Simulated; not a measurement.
Step 3 of the relaxation of Ge on the Sr site + O vacancy in rock-salt SrO, charge +2: positions (Å) and forces (eV/Å). All values below come from PBE, PAW (plane waves to 420 eV). 2×2×2 shifted k-points, no spin polarisation. The relaxation began from the geometry relaxed at the charge before, with small random moves.

```
63
Lattice="10.3905 0.0000 0.0000 0.0000 10.3905 0.0000 0.0000 0.0000 10.3905" Properties=species:S:1:pos:R:3:forces:R:3 pbc="T T T"
Ge    -0.4620     0.0198     0.0723   -0.6365   -0.0202   -0.4229
Sr     0.0196     2.7999     2.6002   -0.0854   -0.1575   -0.2177
Sr     2.7892    -0.0005     2.5627   -0.1292    0.0394   -0.1802
Sr     2.6145     2.5539    -0.0124   -0.2189   -0.1110    0.1256
O      0.0137     2.6988     0.0118   -0.3315   -0.7277   -0.0792
O      2.7943     0.0113     0.0207    0.1819   -0.0556   -0.0782
O      2.5562     2.5549     2.5775    0.0508    0.0526    0.0782
Sr     0.0146    -0.0131     5.3215    0.0748    0.0513   -0.2482
Sr     0.0213     2.5742     7.8238   -0.1023    0.1001    0.1203
Sr     2.5840    -0.0049     7.8678    0.0190   -0.0026    0.1656
Sr     2.5897     2.5936     5.2128    0.0198   -0.0357   -0.1163
O      0.0012    -0.0024     7.6312   -0.2205    0.0081    1.0428
O     -0.0062     2.5527     5.0968    0.0097   -0.0127    0.1705
O      2.5678     0.0022     5.1094   -0.0346   -0.0303    0.1332
O      2.5805     2.5662     7.8075    0.0655    0.0400   -0.0829
Sr     0.0207     5.1892    -0.0659    0.0804    0.0466    0.0828
Sr     0.0050     7.5961     2.5911   -0.0753    0.0885   -0.1713
Sr     2.6293     5.1980     2.5888    0.0192   -0.0401   -0.0299
Sr     2.6041     7.8218     0.0007   -0.1843    0.1818    0.0323
O     -0.0142     5.1916     2.5862    0.0431    0.0426    0.1047
O      0.0142     7.6928     0.0346   -0.3098    0.6189   -0.1412
O      2.6238     5.2030     0.0113   -0.0085   -0.0246   -0.0208
O      2.5559     7.8408     2.5840    0.0329   -0.0638    0.0742
Sr     0.0096     5.1983     5.2409    0.0221   -0.0118    0.0406
Sr     0.0171     7.8080     7.8290   -0.0660   -0.0879    0.1561
Sr     2.5978     5.1906     7.8029    0.0629    0.0315    0.0057
Sr     2.5896     7.7950     5.2041    0.0001    0.0185   -0.0381
O     -0.0058     5.1954     7.7698    0.0266   -0.0134   -0.0239
O     -0.0090     7.8290     5.1087    0.0268    0.0122    0.1326
O      2.5937     5.1909     5.1885   -0.0608    0.0215   -0.0094
O      2.5760     7.8182     7.8080    0.0751   -0.0276   -0.0784
Sr     5.2275    -0.0030    -0.0497   -0.1676   -0.0039    0.0342
Sr     5.1760     2.6448     2.6017    0.0104   -0.0194    0.0462
Sr     7.5519    -0.0069     2.7289    0.2720    0.0151   -0.2236
Sr     7.7535     2.7157     0.0093    0.3333   -0.2167    0.0108
O      5.2096     0.0000     2.5952   -0.0606   -0.0086    0.0518
O      5.2593     2.5840     0.0174   -0.1169    0.0286   -0.0333
O      7.9826    -0.0033     0.0676    1.6293    0.0504   -0.2609
O      7.8261     2.5658     2.5729   -0.0255   -0.0786    0.1491
Sr     5.1510    -0.0012     5.2643   -0.0508    0.0144   -0.0063
Sr     5.1940     2.5971     7.8025    0.0275    0.0464   -0.0577
Sr     7.7967    -0.0038     7.7135   -0.0830    0.0093    0.0880
Sr     7.8007     2.6193     5.2188   -0.0158   -0.0371   -0.0859
O      5.2521    -0.0033     7.7958   -0.0839    0.0030   -0.0175
O      5.2009     2.5825     5.1918    0.0080   -0.0176    0.0094
O      7.8239    -0.0027     5.1527    0.0218    0.0004    0.1015
O      7.8357     2.5483     7.8357   -0.0949    0.1151   -0.1414
Sr     5.1797     5.1872    -0.0180   -0.1358    0.0564   -0.0123
Sr     5.1650     7.7459     2.6086    0.1093   -0.0105   -0.0146
Sr     7.7470     5.1873     2.6287    0.0239    0.0528   -0.0273
Sr     7.7501     7.6735    -0.0019    0.3590    0.2157    0.1119
O      5.1836     5.1952     2.6051    0.0384   -0.0035   -0.0194
O      5.2634     7.8013     0.0145   -0.1567   -0.0120   -0.0047
O      7.8032     5.1974     0.0214   -0.0803   -0.0304   -0.0376
O      7.8216     7.8313     2.6029   -0.0191    0.0460    0.0447
Sr     5.1790     5.1956     5.2200   -0.0154   -0.0289    0.0547
Sr     5.1887     7.7903     7.8026    0.0151   -0.0721   -0.0234
Sr     7.8026     5.1911     7.7901   -0.0463   -0.0005   -0.0484
Sr     7.7927     7.7619     5.2210    0.0057    0.0424   -0.0953
O      5.2018     5.1942     7.7910    0.0239   -0.0122    0.0451
O      5.2003     7.8014     5.1917   -0.0167    0.0281    0.0144
O      7.7944     5.1899     5.2029    0.0480    0.0032   -0.0065
O      7.8357     7.8344     7.8447   -0.1032   -0.1066   -0.1703
```

The cell's energy here lies 1.26 eV above the relaxed end, reached after 11 steps.
